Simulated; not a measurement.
**Pressure series in Ca**

Take Ca in the fcc (Cu type) structure (space group Fm-3m, No. 225; a = 5.527 Å) as the base.

Cell and atoms are relaxed at each pressure.

Computed with PBE, no spin-orbit coupling.

| pressure (GPa) | volume per atom (Å³/atom) |
|---|---|
| -2 | 48.891 |
| -1 | 44.978 |
| 0 | 42.198 |
| 0.3 | 41.488 |
| 0.7 | 40.619 |
| 3 | 36.706 |
| 5 | 34.216 |
| 7.5 | ? |
| 10 | 30.004 |

**Question.** Fit the third-order Birch–Murnaghan form P(V) = (3B₀/2)[(V₀/V)^(7/3) − (V₀/V)^(5/3)]·[1 + (3/4)(B₀′ − 4)((V₀/V)^(2/3) − 1)] (squares taken in P) to the rows shown and predict the withheld row.

**Answer.** Least squares on the printed values gives V₀ = 42.178 Å³/atom, B₀ = 17.2 GPa, B₀′ = 3.3; this predicts 31.879 Å³/atom, and the run gives 31.841 Å³/atom, 0.038 lower.

Load acts through the strain it causes; cell and atoms are relaxed under it. Whether these cells are dynamically stable was not tested. Competing high-pressure phases were not computed.
